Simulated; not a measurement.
# fcc Ni, ferromagnetic (1 1 1) on silicon (1 1 1) (film strained to the substrate, started from cuts of the bulks and a machine-learned relaxation; slabs Si30 and Ni35, which can lie off the formulas; started ferromagnetic)

A periodic stack without vacuum, fcc Ni, ferromagnetic (1 1 1) on silicon (1 1 1) (film strained to the substrate, started from cuts of the bulks and a machine-learned relaxation; slabs Si30 and Ni35, which can lie off the formulas; started ferromagnetic): substrate slab Si30, film Ni35, surface cells [[1, -2], [1, 1]] and [[1, -3], [2, 1]], film strained by +1.8 and +1.8 %, outermost planes Si/Si and Ni/Ni as cut, which need not be the usual terminations and can put a slab off its formula.

The start was prepared with a machine-learned potential, and the result is one local minimum, with the in-plane cell held and forces under 0.04 eV/Å; the film can end far from its bulk form.

The numbers are results of PBE (plane waves to 420 eV, PAW), not measurements. Scalar-relativistic, without spin–orbit coupling; PBE gaps are too small against experiment. Its k-point mesh 5×5×1, Fermi–Dirac width 0.05 eV.

```
Quantity                                                                                    Value
--------------------------------------------------------------------------------  ---------------
interface area                                                                            38.9 Å²
period                                                                                    26.20 Å
heights between the nearest atoms of the two slabs at the two interfaces          1.21 and 1.22 Å
Ni–Si contacts across the interfaces within 1.22 times the sum of covalent radii  24, mean 2.34 Å
hole barrier (PBE)                                                                        0.38 eV
electron barrier (PBE)                                                                    0.22 eV
```

```
CELL_PARAMETERS angstrom
      6.69935     0.00002     0.01943
     -3.34953     5.80140    -0.07974
     -0.47508     1.93517    26.17499
ATOMIC_POSITIONS crystal
  Si 0.00636 0.18815 0.02758
  Si 0.61867 0.56572 0.02765
  Si 0.38842 0.97098 0.02798
  Si 0.99541 0.21188 0.11649
  Si 0.65847 0.55096 0.11682
  Si 0.33497 0.88881 0.11672
  Si 0.99438 0.54283 0.14365
  Si 0.66054 0.87540 0.14804
  Si 0.32645 0.20844 0.14794
  Si 0.98728 0.51761 0.23512
  Si 0.65303 0.85055 0.23809
  Si 0.31906 0.18319 0.23794
  Si 0.98331 0.83932 0.26714
  Si 0.65229 0.17822 0.26702
  Si 0.31655 0.50861 0.26724
  Si 0.97558 0.81394 0.35756
  Si 0.64467 0.15284 0.35743
  Si 0.31123 0.48364 0.35761
  Si 0.97463 0.14134 0.38654
  Si 0.64070 0.47438 0.38952
  Si 0.30907 0.80943 0.38677
  Si 0.96794 0.11609 0.47653
  Si 0.63372 0.44857 0.48101
  Si 0.30170 0.78366 0.47680
  Si 0.97022 0.44060 0.50769
  Si 0.63280 0.77962 0.50814
  Si 0.29325 0.10288 0.50816
  Si 0.02228 0.43245 0.59650
  Si 0.61988 0.79348 0.59733
  Si 0.23622 0.02420 0.59699
  Ni 0.14955 0.27355 0.65375
  Ni 0.84337 0.44494 0.66275
  Ni 0.54953 0.55953 0.66339
  Ni 0.28527 0.73335 0.64369
  Ni 0.95527 0.84821 0.65335
  Ni 0.72466 0.04225 0.65612
  Ni 0.43982 0.15762 0.66375
  Ni 0.21849 0.88458 0.73366
  Ni 0.93918 0.03260 0.73464
  Ni 0.65954 0.18014 0.73841
  Ni 0.36278 0.31260 0.73816
  Ni 0.08888 0.46261 0.73347
  Ni 0.79184 0.60730 0.73750
  Ni 0.50803 0.75457 0.73428
  Ni 0.31275 0.48785 0.81233
  Ni 0.02772 0.62940 0.81041
  Ni 0.73652 0.77456 0.81236
  Ni 0.45674 0.92054 0.81194
  Ni 0.16934 0.05533 0.81298
  Ni 0.89007 0.20079 0.81240
  Ni 0.59763 0.34634 0.81425
  Ni 0.40783 0.09207 0.89124
  Ni 0.11754 0.22121 0.89077
  Ni 0.83356 0.36799 0.88693
  Ni 0.53700 0.51352 0.89101
  Ni 0.26255 0.66376 0.88638
  Ni 0.96719 0.79628 0.88674
  Ni 0.68778 0.94309 0.89014
  Ni 0.47460 0.70209 0.96944
  Ni 0.18869 0.82111 0.96151
  Ni 0.89975 0.93094 0.97053
  Ni 0.66928 0.12602 0.97120
  Ni 0.34374 0.25353 0.98113
  Ni 0.07474 0.41794 0.96097
  Ni 0.78270 0.52944 0.96167
```
Starting moments (μB, in the order of the record's atoms Si Si Si Si Si Si Si Si Si Si Si Si Si Si Si Si Si Si Si Si Si Si Si Si Si Si Si Si Si Si Ni Ni Ni Ni Ni Ni Ni Ni Ni Ni Ni Ni Ni Ni Ni Ni Ni Ni Ni Ni Ni Ni Ni Ni Ni Ni Ni Ni Ni Ni): 0.0 0.0 0.0 0.0 0.0 0.0 0.0 0.0 0.0 0.0 0.0 0.0 0.0 0.0 0.0 0.0 0.0 0.0 0.0 0.0 0.0 0.0 0.0 0.0 0.0 0.0 0.0 0.0 0.0 0.0 0.7 0.7 0.7 0.7 0.7 0.7 0.7 0.7 0.7 0.7 0.7 0.7 0.7 0.7 0.7 0.7 0.7 0.7 0.7 0.7 0.7 0.7 0.7 0.7 0.7 0.7 0.7 0.7 0.7 0.7.
